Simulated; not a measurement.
Input and output of a self-consistent single point for Mg2ZnO3 (P-3m1, 6 atoms in the cell) (unnamed code).

Method: PBEsol+U, PAW files made with PBE (plane waves; the unnamed code).

```yaml
crystal:
  lattice:
    - [3.02602, 0.00000, 0.00000]
    - [-1.51301, 2.62061, 0.00000]
    - [0.00000, 0.00000, 7.38629]
  atoms:
    - { symbol: Mg, position: [0.33333, 0.66667, 0.66580] }
    - { symbol: Mg, position: [0.66667, 0.33333, 0.33420] }
    - { symbol: Zn, position: [0.00000, 0.00000, 0.00000] }
    - { symbol: O, position: [0.33333, 0.66667, 0.17262] }
    - { symbol: O, position: [0.66667, 0.33333, 0.82738] }
    - { symbol: O, position: [0.00000, 0.00000, 0.50000] }
```

Reference input (self-consistent single point, DFT, PBEsol, plane waves, PAW files made with PBE): basis.ecutwfc = 420 eV; kpoints.mp_grid.grid = 10 10 4; hamiltonian.xc = pbesol; hamiltonian.pseudopotentials = {kind: paw} (the program's default PAW files); scf.occupations.method = fixed. This run's input differs from it in these lines:

Unnamed-code input:
```diff
@@ -19,2 +19,6 @@
   pseudopotentials: { paw: { folder: ./paw }, kind: paw }
+  hubbard:
+    sites:
+      - { species: Zn, l: d, u_eff: 6.0 }
+    projectors: ortho-atomic
 scf:
```

The program printed (abridged):

```
SCF iter   1: F=—  HF=-8794.251957 eV  |F-HF|=—  |Δ(HF+E_count)|=         —  Δρ=9.26e-2  dr2=2.73e0  ethr=3.10e-3  ⟨swp⟩=4.9  Hψ=6289  notcnv=0  defer=180
all-band conjugate gradients solve this SCF's bands
preconditioner: auto → Resta (q_TF=auto, 2.657 Å⁻¹)
SCF iter   2: F=—  HF=-8793.654666 eV  |F-HF|=—  |Δ(HF+E_count)|=   5.97e-1  Δρ=3.22e-2  dr2=4.97e-1  ethr=3.10e-3  ⟨swp⟩=2.9  Hψ=2842  notcnv=0  defer=152
   [... lines left out ...]
SCF iter   7: F=—  HF=-8793.619923 eV  |F-HF|=—  |Δ(HF+E_count)|=   1.89e-5  Δρ=2.19e-4  dr2=1.83e-5  ethr=2.26e-7  ⟨swp⟩=2.0  Hψ=2232  notcnv=0  defer=164
SCF iter   8: F=—  HF=-8793.619933 eV  |F-HF|=—  |Δ(HF+E_count)|=   1.02e-5  Δρ=5.67e-5  dr2=1.46e-6  ethr=3.65e-8  ⟨swp⟩=2.2  Hψ=2213  notcnv=0  defer=92
SCF iter   9: F=—  HF=-8793.619933 eV  |F-HF|=—  |Δ(HF+E_count)|=   4.40e-8  Δρ=3.04e-5  dr2=3.69e-7  ethr=2.93e-9  ⟨swp⟩=2.0  Hψ=2224  notcnv=0  defer=92
SCF iter  10: F=-8793.619933 eV  HF=-8793.619933 eV  |F-HF|=4.31e-9  |Δ(HF+E_count)|=   5.17e-8  Δρ=5.09e-6  dr2=1.72e-8  ethr=2.00e-10  ⟨swp⟩=10.6  Hψ=7682  notcnv=0
SCF 1 converged in 10 iterations: F = -8793.619933 eV  dr2 = 1.72e-8
Free energy (F): -8793.619933 eV
Internal energy: -8793.619933 eV  (E = F + TS)
E sigma→0 (E₀):  -8793.619933 eV
Fermi energy:    8.089010 eV
--- Forces (eV/Å), atoms counted from 1 ---
  atom   1  Mg     0.00000000     0.00000000     0.01506440
  atom   2  Mg    -0.00000000     0.00000000    -0.01506440
  atom   3  Zn     0.00000000     0.00000000     0.00000000
  atom   4  O     -0.00000000     0.00000000    -0.13543158
  atom   5  O      0.00000000    -0.00000000     0.13543158
  atom   6  O     -0.00000000    -0.00000000     0.00000000
--- Stress (GPa, compression-positive) ---
       -4.549246      -0.000000      -0.000000
        0.000000      -4.549246       0.000000
       -0.000000       0.000000      -4.632067
  P = ⅓ Tr σ = -4.5769 GPa (-45.769 kbar)
  The stress holds the Pulay correction. Without it, at fixed plane waves, as pw.x and ABINIT print it: P = -5.0445 GPa
Occupation matrices written to occupation_matrices
```

The run converged in 10 iterations. Against the reference run the pressure goes from -4.75 to -4.58 GPa, the largest force goes from 0.170 to 0.135 eV/Å and the gap on the mesh goes from 2.849 to 3.022 eV.

The starting cell comes from a database of computed structures (which also holds hypothetical and non-ambient phases and stackings), without a prior relaxation at this level. Its lattice was rescaled by a random factor within 2.5 % of one. Spin polarisation is off. The U value is a test value. With a pressure of about -5 GPa the cell is away from its equilibrium volume at this level. The unnamed code's pressure includes its estimate of the finite-basis (Pulay) stress.
